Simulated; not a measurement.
Base system: TiB₂ (space group P6/mmm, No. 191; a = 3.0174 Å, c = 3.1851 Å). Axes: x lies along a and z along c of the hexagonal cell.

Computed with PBEsol (plane waves to 420 eV, PAW, without spin-orbit coupling).

The change: an isotropic linear strain of −1.50 %; the atoms relax in the strained cell.

**Question.** Predict the stress tensor and what it implies for the stiffness.

**Answer.** Stress of the strained cell less that of the base (GPa, compression positive):
```
   14.1     0.0     0.0
    0.0    14.1     0.0
    0.0     0.0    11.5
```

Then B = −ΔP/(ΔV/V₀) with ΔV/V₀ = -0.0443 gives secant stiffness values (nonlinear terms included at this strain): B (at held cell shape, above the free-shape value) ≈ 299 GPa.

As a check, the harmonic strain energy −½ V₀ Δσ:ε is 16 meV/atom; the computed energy rise is 15 meV/atom.

A case with no gap was solved on a k-mesh chosen for an insulator, which is coarse for it. Stability against distortions was not tested. All final runs are without spin polarisation.

The program is a quantum-chemistry and plane-wave code.
